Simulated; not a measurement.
Consider this model of amorphous C64.

```
C
1.0
    8.47008     0.27814    -0.12178
    0.27814     8.23176     0.07178
   -0.12178     0.07178     8.56683
C
64
Cartesian
  5.49052   7.04134   2.99105
  6.63478   1.64998   2.28717
  7.41035   5.66798   7.10092
  1.53820   6.29018   5.16099
  3.27293   3.96376   0.97217
  0.07188   2.07734   3.69652
  3.22970   7.76024   7.23623
  7.54642   8.47646   6.44067
  7.55042   1.12656   1.32697
  1.82456   0.48003   6.90115
  3.78265   7.67045   0.07647
  0.57416   6.49819   4.05465
  7.70095   7.29599   4.15470
  3.39418   1.80193   3.97078
  3.26741   1.86016   5.35534
  4.18128   4.72586   3.22075
  1.15801   5.00136   0.55184
  3.35805   8.15771   2.47689
  1.30236   0.29949   0.68734
  4.91872   8.15095   2.15191
  7.73961   6.30159   2.10981
  5.04494   3.65882   3.52361
  1.98189   1.52526   6.00890
  3.72598   3.15614   7.42523
  5.65424   1.43416   8.19728
  2.89101   6.77606   4.99356
  3.82627   7.06972   6.15268
  1.02556   1.24461   2.97041
  6.09086   6.56383   0.17765
  7.91899   5.17873   5.82257
  3.31084   6.97923   3.57725
  5.15381   1.47459   2.09309
  5.32508   7.06662   6.35343
  0.94788   5.18631   5.86171
  6.09676   6.26160   7.34386
  0.61422   5.86695   2.77559
  0.77105   0.42834   7.90201
  1.58513   5.21070   1.96724
  2.57533   3.98031   7.31766
  7.87106   0.66102   7.53970
  4.46877   6.16830   3.35848
  8.19047   5.70201   8.42040
  1.22480   2.77906   5.75170
  7.15164   2.49642   3.22648
  4.19496   2.25080   6.44481
  2.41860   1.07655   3.14608
  5.04321   7.39204   0.71012
  7.36201   6.14083   0.78621
  6.47839   3.57104   3.97872
  4.18889   3.05694   0.27619
  2.85688   8.08817   1.05919
  5.00210   2.02385   0.65846
  7.27222   8.14878   5.19375
  0.17827   2.87089   4.81338
  0.44344   0.71078   1.74244
  7.07512   0.91727   0.00972
  6.90816   6.87879   3.08536
  2.99223   4.57898   2.20988
  7.50282   4.09620   4.87172
  6.05290   8.39389   6.14134
  4.49824   2.30402   3.19558
  2.18564   4.44880   8.55694
  5.22040   1.36637   6.80952
  1.64909   3.99618   6.26090
```

Level of theory: PBE, scalar-relativistic without spin-orbit coupling (plane waves to 420 eV, PAW). Neutral PBE cell, which sets geometry, pressure and energy: sampling: a 2×2×2 Γ-centred mesh; Fermi-Dirac width 0.05 eV; no spin polarisation.

A CHGNet melt-quench gave the starting glass, which DFT then relaxed. The hot cell started wider than the set density and was brought back towards it in steps. It is the lowest in DFT energy of 2 quenches. It is a model cell: composition and starting density were chosen by hand, and all elements were melted together. No dispersion term was used. A short ab initio anneal came between quench and relaxation. Its density started from a set value of 2.14 and ended at 2.14 g/cm³. The simulated quench (nominally 410 K/ps over its main leg) is rapid and tends to freeze in more defects than a deposited or slowly cooled glass has. A cell of this size samples the disorder only roughly. The volume was held where the preparation left it and the shape relaxed.

Task: Give the pressure, the energy against reference phases and the spacing of the highest filled and lowest empty levels.

Result: 
| Item | Value |
|---|---|
| Pressure on a 2×2×2 Γ-centred mesh | -3.08 GPa |
| Largest force and stress component on that mesh (the relaxation ran on one k-point at (1/4, 1/4, 1/4)) | 0.42 eV/Å and 3.5 GPa |
| Energy relative to graphite (lowest mix at this level among the phases computed, not always the ambient ones) | 0.604 eV/atom |
| Gap on a 2×2×2 Γ-centred mesh (PBE) | within the smearing (under twice its width) |

Task: At PBE and the zone centre, how localised are the states just below and above the Fermi level (participation number: the atoms over which a state spreads)?

Result: The highest filled state is spread over 33.7 atoms' worth, largest on C46, with weights by element (charge in smoothed Voronoi cells) C 1.00. The lowest empty state is spread over 22.4 atoms' worth, largest on C31, with weights by element (charge in smoothed Voronoi cells) C 1.00.

The levels at the Fermi energy are partly filled. A closed spacing in one fast-quenched cell at PBE doesn't show the material to be a metal.

Neighbours within C-C 1.76 Å count as bonded.
